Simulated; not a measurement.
Terminations of the (111) surface of fcc Cu, measured from the surface 'clean 1x1'. Atoms come from or go to: Ag: fcc Ag, Cu: fcc Cu, Mg: hcp Mg, Mo: bcc Mo, Ni: fcc Ni, ferromagnetic, Pb: fcc Pb, Re: hcp Re, Sn: beta tin, Ti: hcp Ti, V: bcc V. ΔE is the energy of forming the row's surface from that one (negative: more stable at these reservoirs); the vacuum level's shift is aligned on the shared bottom. No zero-point or thermal terms. These are constructed structures in small cells; real faces may alloy, dewet or reconstruct in larger ones, and not all known structures of the face are among them. Slabs of about 11 Å, Fermi-Dirac smearing of 0.1 eV. Bottom of the slabs: a bare face, its two planes held. Relaxed from the named starts with such symmetry as they have, on meshes of like density; energies extrapolated to zero smearing; spin only where a row says so; no spin-orbit coupling, no U. Brackets mark spin-polarised runs, whose order is one that fits the cell. A dash marks a value that is undefined for that row (no clear gap, or no work function of a gapped slab) or was not read reliably on its mesh.

These are PBE (plane waves to 420 eV, PAW) values and carry that method's errors.

| surface | atoms added per 1x1 | ΔE per 1x1 (eV) | shift of the vacuum level (eV) | work function (eV) |
|---|---|---|---|---|
| a pseudomorphic layer of Ag in the host's stacking | +1 Ag | 0.29 | -0.08 | 4.74 |
| a layer of V in place of the third plane [spin start, no net moment] | -1 Cu, +1 V | 0.32 | -0.13 | 4.65 |
| a layer of Mo in place of the second plane | -1 Cu, +1 Mo | 1.02 | 0.15 | 4.93 |
| (√3x√3)R30° layer of Pb, one a cell, on the site that continues the host's stacking | +0.333 Pb | -0.13 | -0.90 | 3.90 |
| (√3x√3)R30° surface alloy, Sn on one Cu site of the top plane | -0.333 Cu, +0.333 Sn | -0.31 | -0.58 | 4.21 |
| a layer of Ni in place of the second plane [spin start, no net moment] | -1 Cu, +1 Ni | [?] | 0.05 | 4.83 |
| a layer of Mg in place of the second plane | -1 Cu, +1 Mg | 0.67 | 0.03 | 4.81 |
| a layer of V in place of the second plane [spin start, no net moment] | -1 Cu, +1 V | [?] | -0.23 | 4.55 |
| a pseudomorphic layer of Sn in the host's stacking | +1 Sn | 2.34 | -1.41 | 3.39 |
| a layer of Re in place of the second plane | -1 Cu, +1 Re | [?] | 0.45 | 5.22 |
| a layer of Ag in place of the second plane | +1 Ag, -1 Cu | 0.64 | 0.15 | 4.94 |
| a pseudomorphic layer of Ti in the host's stacking | +1 Ti | [?] | 0.08 | 4.87 |

Complete the blanks.


- a layer of Ni in place of the second plane [spin start, no net moment], ΔE per 1x1 (eV): 0.04
- a layer of V in place of the second plane [spin start, no net moment], ΔE per 1x1 (eV): 0.42
- a layer of Re in place of the second plane, ΔE per 1x1 (eV): 1.00
- a pseudomorphic layer of Ti in the host's stacking, ΔE per 1x1 (eV): 0.65
